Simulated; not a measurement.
Cell of (AlSb)7/(HgSe)7 zinc blende (110) superlattice on GaSb (the substrate's cell is 0.3 % off cubic on its mesh, so the two in-plane strains differ), relaxed at this level with a, b, angles of the cell held:

```
CELL_PARAMETERS angstrom
      4.39963     0.00000     0.00000
      0.00000     6.20110     0.00000
      0.00000     0.00000    30.97204
ATOMIC_POSITIONS crystal
  Al 0.00000 0.96924 0.99664
  Sb 0.50000 0.21380 0.00216
  Al 0.50000 0.46826 0.07171
  Sb 0.00000 0.71880 0.06891
  Al 0.00000 0.96720 0.14084
  Sb 0.50000 0.21770 0.14225
  Al 0.50000 0.46807 0.21284
  Sb 0.00000 0.71912 0.21284
  Al 0.00000 0.96720 0.28483
  Sb 0.50000 0.21770 0.28342
  Al 0.50000 0.46826 0.35396
  Sb 0.00000 0.71880 0.35676
  Al 0.00000 0.96924 0.42903
  Sb 0.50000 0.21380 0.42351
  Hg 0.50000 0.50318 0.49045
  Se 0.00000 0.77619 0.49718
  Hg 0.00000 0.04576 0.56980
  Se 0.50000 0.29331 0.56882
  Hg 0.50000 0.53538 0.64144
  Se 0.00000 0.78834 0.64027
  Hg 0.00000 0.03217 0.71284
  Se 0.50000 0.28632 0.71284
  Hg 0.50000 0.53538 0.78424
  Se 0.00000 0.78834 0.78540
  Hg 0.00000 0.04576 0.85588
  Se 0.50000 0.29331 0.85685
  Hg 0.50000 0.50318 0.93522
  Se 0.00000 0.77619 0.92849
```

Calculation: PBE (plane waves to 420 eV, PAW). Spin–orbit coupling is left out. Its k-point mesh 7×5×1, Fermi–Dirac width 0.01 eV.

Problem. Give the plane-averaged electrostatic potential energy of an electron along the normal (the smooth PAW potential), about its mean over the cell.

Solution. (z (Å), V (eV)): (0.000, -1.76); (0.574, -0.31); (1.004, 1.99); (1.577, -0.26); (2.151, -1.78); (2.581, -1.08); (3.155, 2.18); (3.728, 0.17); (4.158, -1.62); (4.732, -1.39); (5.162, 0.96); (5.736, 1.50); (6.309, -1.51); (6.739, -1.73); (7.313, 0.59); (7.886, 1.79); (8.317, -0.88); (8.890, -1.79); (9.464, 0.22); (9.894, 2.41); (10.467, -0.48); (11.041, -1.78); (11.471, -0.96); (12.045, 2.05); (12.475, 0.54); (13.048, -1.73); (13.622, -0.91); (14.052, 1.57); (14.626, -0.08); (15.199, -2.56); (15.629, -1.40); (16.203, 3.09); (16.777, 2.69); (17.207, -1.21); (17.780, -2.39); (18.354, 1.15); (18.784, 3.57); (19.358, -0.80); (19.788, -2.47); (20.361, -0.77); (20.935, 3.63); (21.365, 1.10); (21.939, -2.39); (22.512, -1.26); (22.942, 2.57); (23.516, 1.87); (24.089, -2.23); (24.520, -2.19); (25.093, 1.87); (25.667, 2.48); (26.097, -1.35); (26.670, -2.34); (27.101, -0.07); (27.674, 4.04); (28.248, 0.65); (28.678, -2.09); (29.251, -1.98); (29.825, 2.06); (30.255, 0.60); (30.829, -1.65)
